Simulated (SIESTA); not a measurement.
Worked example: self-consistent single point of TiAu (Pmma, 4 atoms in the cell) in SIESTA

Method: GGA PBEsol, numerical atomic orbitals DZP, PseudoDojo PBEsol standard norm-conserving potentials (rewritten from UPF to PSML) (SIESTA 5.4.2).

Input as run:

```
# files in the folder: Ti.psml Au.psml (PseudoDojo PBEsol standard)
SystemName  TiAu
SystemLabel siesta

NumberOfAtoms                4
NumberOfSpecies              2
%block ChemicalSpeciesLabel
  1 22 Ti
  2 79 Au
%endblock ChemicalSpeciesLabel
LatticeConstant              1.0 Ang
%block LatticeVectors
     4.541690000    0.000000000    0.000000000
     0.000000000    2.908202000    0.000000000
     0.000000000    0.000000000    4.868845000
%endblock LatticeVectors
AtomicCoordinatesFormat      Ang
%block AtomicCoordinatesAndAtomicSpecies
     1.135422500    0.000000000    3.993377981  1
     3.406267500    0.000000000    0.875467019  1
     1.135422500    1.454101000    1.578041353  2
     3.406267500    1.454101000    3.290803647  2
%endblock AtomicCoordinatesAndAtomicSpecies

XC.functional                GGA
XC.authors                   PBEsol
PAO.BasisSize                DZP
PAO.EnergyShift              0.01 Ry
MeshCutoff                   350 Ry
%block kgrid.MonkhorstPack
    5   0   0  0.0
    0   7   0  0.0
    0   0   4  0.0
%endblock kgrid.MonkhorstPack
OccupationFunction           FD
ElectronicTemperature        0.05 eV
Spin                         polarized
%block DM.InitSpin
  1 +1.00
  2 +1.00
  3 +0.00
  4 +0.00
%endblock DM.InitSpin

MaxSCFIterations             150
SCF.Mixer.Method             Pulay
SCF.Mixer.Weight             0.1
SCF.Mixer.History            8
SCF.DM.Tolerance             1.0E-04
Diag.ParallelOverK           true
WriteForces                  true
Charge.Mulliken              end
```

Output, abridged:

```
reinit: Reading from file input.fdf

reinit: System Name: TiAu
reinit: System Label: siesta

NOTE on units for spin output:
{S} is the spin magnetic moment, in units of the Bohr magneton,
assuming a g-factor for the electron spin of exactly 2.
The spin magnetic moment is then numerically equal to the charge inbalance,
in units of electrons, between the spin-up and -down channels.

coor:   Atomic-coordinates input format  =     Cartesian coordinates
coor:                                          (in Angstroms)

siesta: Atomic coordinates (Bohr) and species
siesta:      2.14564   0.00000   7.54639  1        1
siesta:      6.43691   0.00000   1.65439  1        2
siesta:      2.14564   2.74785   2.98207  2        3
siesta:      6.43691   2.74785   6.21872  2        4

siesta: System type = bulk

initatomlists: Number of atoms, orbitals, and projectors:      4    76    86

siesta: ******************** Simulation parameters ****************************
redata: Spin configuration                          = collinear
redata: Time-Reversal Symmetry                      = T
redata: Number of Atomic Species                    =        2
redata: Mesh Cutoff                                 =   350.0000 Ry
redata: Net charge of the system                    =     0.0000 |e|
redata: Min. number of SCF Iter                     =        0
redata: Max. number of SCF Iter                     =      150
redata: SCF convergence failure will abort job
redata: SCF mix quantity                            = Hamiltonian
redata: Mix DM or H after convergence               =   F
redata: Recompute H after scf cycle                 =   F
redata: Mix DM in first SCF step                    =   T
redata: No kicks to SCF
redata: DM Mixing Weight for Kicks                  =     0.5000
redata: Require Harris convergence for SCF          =   F
redata: Harris energy tolerance for SCF             =     0.000100 eV
   [... lines left out ...]
diag: Used triangular part                          = Lower
diag: Absolute tolerance                            =  0.100E-15
diag: Orthogonalization factor                      =  0.100E-05
diag: Memory factor                                 =  1.0000

superc: Internal auxiliary supercell:     5 x     5 x     5  =     125
superc: Number of atoms, orbitals, and projectors:    500   9500  10750

                        Single-point calculation

superc: Internal auxiliary supercell:     5 x     5 x     5  =     125
superc: Number of atoms, orbitals, and projectors:    500   9500  10750

outcell: Unit cell vectors (Ang):
        4.541690    0.000000    0.000000
        0.000000    2.908202    0.000000
        0.000000    0.000000    4.868845

outcell: Cell vector modules (Ang)   :    4.541690    2.908202    4.868845
outcell: Cell angles (23,13,12) (deg):     90.0000     90.0000     90.0000
outcell: Cell volume (Ang**3)        :     64.3084
new_DM -- step:     1
Initializing Density Matrix...

Attempting to read DM from file... Failed...
DM filled with atomic data (user-defined):

InitMesh: MESH = 54 x 36 x 60 = 116640
InitMesh: Mesh cutoff (required, used) =   350.000   390.710 Ry

stepf: Fermi-Dirac step function
        iscf     Eharris(eV)        E_KS(eV)     FreeEng(eV)     dDmax    Ef(eV) dHmax(eV)
   scf:    1   -10932.037606   -11152.944452   -11152.972833  0.696607 -2.175420 37.889224
     spin moment: {S} , |S| = {        0.0        0.0    0.72179 }     0.72179
   scf:    2   -11271.401716   -11241.902170   -11241.930053  0.386432 -1.946573 10.546905
     spin moment: {S} , |S| = {        0.0        0.0    1.25573 }     1.25573
   scf:    3   -11247.894036   -11245.246507   -11245.272167  0.051502 -2.201863  6.290725
     spin moment: {S} , |S| = {        0.0        0.0    1.26240 }     1.26240
   scf:    4   -11249.110300   -11248.185395   -11248.216674  0.162970 -3.154983  1.362378
     spin moment: {S} , |S| = {        0.0        0.0    1.36577 }     1.36577
   scf:    5   -11248.377018   -11248.298090   -11248.329597  0.025934 -3.192959  0.668720
     spin moment: {S} , |S| = {        0.0        0.0    1.36374 }     1.36374
   scf:    6   -11247.690316   -11248.144642   -11248.176483  0.071460 -3.296986  1.508266
   [... lines left out ...]
   scf:   10   -11248.335415   -11248.335508   -11248.365959  0.001408 -3.240699  0.079341
     spin moment: {S} , |S| = {        0.0        0.0    1.31005 }     1.31005
   scf:   11   -11248.336145   -11248.336111   -11248.366545  0.003554 -3.247052  0.006631
     spin moment: {S} , |S| = {        0.0        0.0    1.30983 }     1.30983
   scf:   12   -11248.336160   -11248.336136   -11248.366552  0.000359 -3.246471  0.002232
     spin moment: {S} , |S| = {        0.0        0.0    1.30767 }     1.30767
   scf:   13   -11248.336156   -11248.336146   -11248.366553  0.000243 -3.246151  0.001186
     spin moment: {S} , |S| = {        0.0        0.0    1.30635 }     1.30635
   scf:   14   -11248.336186   -11248.336165   -11248.366555  0.000460 -3.246064  0.001035
     spin moment: {S} , |S| = {        0.0        0.0    1.30338 }     1.30338
   scf:   15   -11248.336172   -11248.336168   -11248.366555  0.000084 -3.246090  0.000311
     spin moment: {S} , |S| = {        0.0        0.0    1.30290 }     1.30290
SCF Convergence by DM+H criterion
max |DM_out - DM_in|         :     0.0000837866
max |H_out - H_in|      (eV) :     0.0003113492
SCF cycle converged after 15 iterations

Using DM_out to compute the final energy and forces

siesta: E_KS(eV) =           -11248.3362

siesta: E_KS - E_eggbox =    -11248.3362

siesta: Atomic forces (eV/Ang):
     1   -0.000000   -0.000000   -0.194032
     2   -0.000000    0.000000    0.194032
     3   -0.000000    0.000000   -0.153713
     4   -0.000000    0.000000    0.153713
   Tot   -0.000000    0.000000    0.000000
   Max    0.194032
   Res    0.101058    sqrt( Sum f_i^2 / 3N )
   Max    0.194032    constrained

Stress tensor Voigt[x,y,z,yz,xz,xy] (kbar):       -9.27        4.64       -2.17        0.00        0.00        0.00
(Free)E + p*V (eV/cell)   -11248.2756
Target enthalpy (eV/cell)   -11248.3666

siesta: Program's energy decomposition (eV):
siesta: Ebs     =     -2082.588315
siesta: Eions   =     14960.998447
siesta: Ena     =      1676.765113
siesta: Ekin    =      3578.798439
siesta: Enl     =       152.121582
siesta: Eso     =         0.000000
siesta: Edftu   =         0.000000
siesta: DEna    =       136.349081
siesta: DUscf   =         5.960934
siesta: DUext   =         0.000000
siesta: Ex      =     -1713.648703
siesta: Ec      =      -123.684167
siesta: Exc     =     -1837.332871
siesta: Eharris =    -11248.336172
siesta: Etot    =    -11248.336168
siesta: FreeEng =    -11248.366555

siesta: Atomic forces (eV/Ang):
siesta:      1   -0.000000   -0.000000   -0.194032
siesta:      2   -0.000000    0.000000    0.194032
siesta:      3   -0.000000    0.000000   -0.153713
siesta:      4   -0.000000    0.000000    0.153713
siesta: ----------------------------------------
siesta:    Tot   -0.000000    0.000000    0.000000

siesta: Stress tensor (static) (eV/Ang**3):
siesta:    -0.005788    0.000000    0.000000
siesta:     0.000000    0.002897    0.000000
siesta:     0.000000    0.000000   -0.001354

siesta: Cell volume =         64.308445 Ang**3

siesta: Pressure (static):
siesta:                Solid            Molecule  Units
   [... lines left out ...]
siesta:           2.26658544          5.10428649  kBar
   [... lines left out ...]
               3dz2    3dxz    3dx2-y2
   1  5.624   0.966   0.394  -0.047   0.997   0.997   0.994   0.112   0.146
              0.143   0.230   0.238   0.214   0.112   0.173  -0.010  -0.006

             -0.010  -0.006  -0.013
   2  5.624   0.966   0.394  -0.047   0.997   0.997   0.994   0.112   0.146
              0.143   0.230   0.238   0.214   0.112   0.173  -0.010  -0.006

             -0.010  -0.006  -0.013

Species: Au
Atom  Qatom  Qorb
               5s      6s      6s      5py     5pz     5px     6py     6pz
               6px     5dxy    5dyz    5dz2    5dxz    5dx2-y2 5dxy    5dyz
               5dz2    5dxz    5dx2-y2
   3  9.550   0.981   0.770  -0.241   0.995   0.994   0.994   0.140   0.187
              0.178   0.854   0.851   0.849   0.832   0.839   0.064   0.063

              0.064   0.069   0.068
   4  9.550   0.981   0.770  -0.241   0.995   0.994   0.994   0.140   0.187
              0.178   0.854   0.851   0.849   0.832   0.839   0.064   0.063

              0.064   0.069   0.068

mulliken: Qtot =       30.349

Mulliken Atomic Populations:
Atom #   charge [q] valence [e]      Sz [e]  Species
     1     0.072683   11.927317    0.679571  Ti
     2     0.072677   11.927323    0.679572  Ti
     3    -0.072680   19.072680   -0.028121  Au
     4    -0.072680   19.072680   -0.028121  Au
 Total     0.000000                1.302900
```

The run converged in 15 iterations.

The starting cell comes from a database of computed structures (which also holds hypothetical and non-ambient phases and stackings), without a prior relaxation at this level. Its lattice was rescaled by a random factor within 2.5 % of one. The magnetic order is the one reached from the typed start; others were not searched systematically. Values carry the incompleteness of an atom-centred basis.

Cost on one core of a shared machine: roughly 70 s.
